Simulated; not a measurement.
**How the smallest direct gap on the k points sampled of Sr2TaNO3 (Immm, No. 71, 7 atoms in the cell; start mp-1218704) moves with the method**

No measured value is used here.

```json
[
 {"level (code)": "LDA", "value (eV)": "0.54"},
 {"level (code)": "PBEsol+SOC", "value (eV)": "0.57"},
 {"level (code)": "r²SCAN+SOC", "value (eV)": "___"},
 {"level (code)": "dielectric-dependent PBEsol hybrid", "value (eV)": "1.74"},
 {"level (code)": "HSE06+SOC", "value (eV)": "1.79"},
 {"level (code)": "PBE0", "value (eV)": "2.50"},
 {"level (code)": "r²SCAN0", "value (eV)": "___"}
]
```

Question: Fill in the missing entries.

Answer: 
- r²SCAN+SOC, value (eV): 1.02
- r²SCAN0, value (eV): 2.77

Computed values are for a static lattice. Spin–orbit coupling is included only where a level's name says +SOC; with heavier elements it mostly lowers gaps and can invert bands.  The dielectric-dependent PBEsol hybrid took an exact-exchange fraction of 0.161 (1/ε∞ as computed). Values are at the PBEsol cell. Cutoffs and k meshes differ between the levels. The program's density-functional and Hartree–Fock values are scalar-relativistic unless marked +SOC, with PAW data made under PBE.

A start named mp-… is a Materials Project structure, which need not be a measured phase.
